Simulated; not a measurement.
Relaxation of the outer planes of the (10-10) surface of TiB2 in its 1x1 cell (cut with top plane Ti, bottom plane Ti), outermost plane spacing 0.88 Å in the ideal cut (one of several cuts of this face), with 1 Ti a cell over the bulk's ratio.

Method: PBE (plane waves to 420 eV, PAW).

Slab: 13 atoms, B8Ti5, 10.5 Å thick at the start; k 12x12x1, smearing 0.1 eV, dipole-corrected; all atoms relaxed; held to the start's symmetry, so lower structures may exist; no spin, no spin-orbit, no U.

```csv
plane,atoms,bulk spacing to the next (Å),relaxed spacing (Å),change (%),rumpling (Å)
1,Ti,0.875,…,…,0.00
2,B,0.875,0.889,1.6,0.00
```

### Question
What belongs in the gaps?

### Answer

- 1, relaxed spacing (Å): 0.739
- 1, change (%): -15.6
